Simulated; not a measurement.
**Er_Si+V_C in 3C silicon carbide**

Computed with PBE, PAW (plane waves to 420 eV). Cell: 64 sites, 2×2×2 repeats of a cell of 8 atoms; final energies on a 2×2×2 shifted mesh. Sites at the start: the Si site; C 1.90 Å away. Charged cells carry a point-charge image correction with potential alignment at far atoms. Dielectric constants: PBE linear response of the host. Host gap at this level: 1.37 eV. A cell of this size leaves errors of a few tenths of an eV. The semilocal functional narrows the gap, so deep levels can fall outside it. Spin–orbit coupling is left out, and no Hubbard U is applied to the open shells. Each state is the lowest found from its start.

The name describes the start; the neighbours show where the atoms ended.

Charges with a result: +2, +1, 0, −1. Others weren't obtained, and one of them could lie lower, also by skipping a charge.

```csv
charge,moment (μB),largest move off a lattice site (Å),neighbours of the last Er atom of the defect at the end (Å),image correction with alignment (eV)
+2†,2.0,0.41,"C 2.25, C 2.27, C 2.27, Si 2.92, Si 2.93, Si 2.94",1.15
+1,3.0,0.41,"C 2.23, C 2.24, C 2.24, Si 2.92, Si 2.92, Si 2.93",0.43
0,2.0,0.46,"C 2.25, C 2.25, C 2.26, Si 2.83, Si 2.84, Si 2.84",0.00
−1†,1.0,0.47,"C 2.27, C 2.27, C 2.27, Si 2.77, Si 2.77, Si 2.77",-0.08
```

† Not settled in this cell, so no level is given: charge +2: a level filled in part, carriers not clearly localised, level within 0.1 eV of a band edge or past it; charge −1: level within 0.1 eV of a band edge or past it.

Starting moments that weren't kept: charge −1 began with 3 μB and ended with 1.0.

Transition levels above the valence-band maximum: ε(+1/0) = 0.92 eV. With a charge missing or unsettled, these needn't be thermodynamic levels.

All states together cost around 4 core-hours (rough).
